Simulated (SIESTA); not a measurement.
# Several settings converged on InN (zinc blende with one atom moved, R3m, 2 atoms in the cell)

```
CELL_PARAMETERS angstrom
      0.00000     2.47755     2.47755
      2.47755     0.00000     2.47755
      2.47755     2.47755     0.00000
ATOMIC_POSITIONS crystal
  In 0.00583 0.00583 0.00583
  N  0.25000 0.25000 0.25000
```

Base method: LDA PW92, numerical atomic orbitals DZP, PseudoDojo LDA standard norm-conserving potentials (rewritten from UPF to PSML) run with SIESTA 5.4.2.

Base settings: XC.functional = LDA; XC.authors = PW92; potentials = PseudoDojo LDA standard; PAO.BasisSize = DZP; PAO.EnergyShift = 0.005 Ry; MeshCutoff = 350 Ry; kgrid.MonkhorstPack = 3 3 3; OccupationFunction = FD; ElectronicTemperature = 0.02 eV; MaxSCFIterations = 150.

Core times come from one kind of shared machine, to one figure; runs under 30 s give none.

**The cutoff of the real-space grid**

The second cell is the first with its lattice scaled by 0.98.

The k-mesh stays at the base's, so the ladder's end is converged at best in this setting alone.

Only quantities that move along the ladder and can be compared are tabulated.

```tsv
MeshCutoff	energy of the compressed cell less the first (meV/atom)	pressure (GPa)	core time / last (rough)
122 Ry (135 Ry used)	40.64	2.33	–
193 Ry (195 Ry used)	40.80	2.27	–
280 Ry (304 Ry used)	40.53	2.37	–
315 Ry (346 Ry used)	40.36	2.27	0.4
420 Ry (438 Ry used)	40.22	2.32	0.3
525 Ry (540 Ry used)	40.32	2.32	0.6
700 Ry (778 Ry used)	40.41	2.31	0.8
840 Ry (844 Ry used)	40.37	2.29	1
```

State of the pressure at the end of the ladder: still drifting one way, by 0.03 GPa over the last two steps, so the last step is no safe reference.

Coarsest MeshCutoff that holds the energy of the compressed cell less the first within 0.2 meV/atom of the last step, with all finer ones: 280 Ry (304 Ry used); the step before is off by 0.43 meV/atom.

**The setting basis size**

Level: DFT, LDA PW92, numerical atomic orbitals (SZ to TZP, by row), PseudoDojo LDA standard norm-conserving potentials (rewritten from UPF to PSML).

Moved along: PAO.BasisSize.

The second cell is the first with its lattice scaled by 0.98.

The mesh stays at the base's, so the ladder's end is converged at best in this setting alone.

The sets are ordered by size and need not be nested.

Only quantities that move along the ladder and can be compared are tabulated.

```tsv
basis (functions)	energy of the compressed cell less the first (meV/atom)	pressure (GPa)	largest difference of a force vector from the last step's (eV/Å)
SZ (13)	64.78	6.26	0.121
DZ (21)	41.77	2.33	0.017
SZP (23)	48.53	4.19	0.037
DZP (31)	40.24	2.32	0.002
TZP (39)	38.09	1.96	0.000
```

Coarsest basis (functions) that holds the energy of the compressed cell less the first within 2 meV/atom: not settled: the last two steps still differ by 2.1 meV/atom, over half the tolerance, so the ladder does not show it.

Coarsest basis (functions) that holds the forces within 0.02 eV/Å of the last step, with all finer ones: DZP (31); the step before is off by 0.037 eV/Å.

Coarsest basis (functions) that holds the pressure within 1 GPa of the last step, with all finer ones: DZP (31); the step before is off by 2.2 GPa.

On the base run: the starting cell has typed, rounded lattice constants, without a prior relaxation at this level. Its lattice was rescaled by up to half a per cent. One atom was moved a little off its site on purpose. Values carry the incompleteness of an atom-centred basis. The run gives no clean gap (levels at the Fermi energy touch, overlap or are partly filled at this smearing), which alone does not show that the compound is a metal. Without a gap this k-mesh is coarse (it stands for a supercell whose shortest vector is 11 Å).

Left out of this page: 1 run of the series failed or unconverged; 8 runs of the series outside the window shown, repeating another row's setting, or not comparable.
